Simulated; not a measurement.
We consider Al₂O₃ (C2/m, No. 12, 10 atoms in the cell; start mp-7048; a measured phase of this formula has another space group), described by r²SCAN-D4 (PAW).

Settings: plane-wave cutoff 500 eV, 14×14×8 k mesh (along the axes of the cell as run), gaussian smearing 0.02 eV, scalar-relativistic PAW data made under PBE.

Cell (relaxed at this level):

Space group C2/m (No. 12); a = 11.7691 Å, b = 2.9028 Å, c = 5.6087 Å, α = γ = 90.00°, β = 104.05°

```tsv
atom	site	symmetry	x	y	z
Al	4i	m	0.0906	0.0000	0.7959
Al	4i	m	0.1581	0.5000	0.3171
O	4i	m	0.1613	0.0000	0.1089
O	4i	m	0.4952	0.0000	0.2569
O	4i	m	0.1733	0.0000	0.5665
```
(The calculation used a cell of 10 atoms; values per cell refer to that cell.)

Question: Give the computed band gap.

Answer: 
band gap: 5.62 eV (on the SCF k mesh)

Note: the relaxation could not lower the start's symmetry, so the cell can be a saddle point above a distorted one.

Computed values are for the static lattice.

A start named mp-… is a Materials Project structure, which need not be a measured phase.

The program is an electronic-structure code.
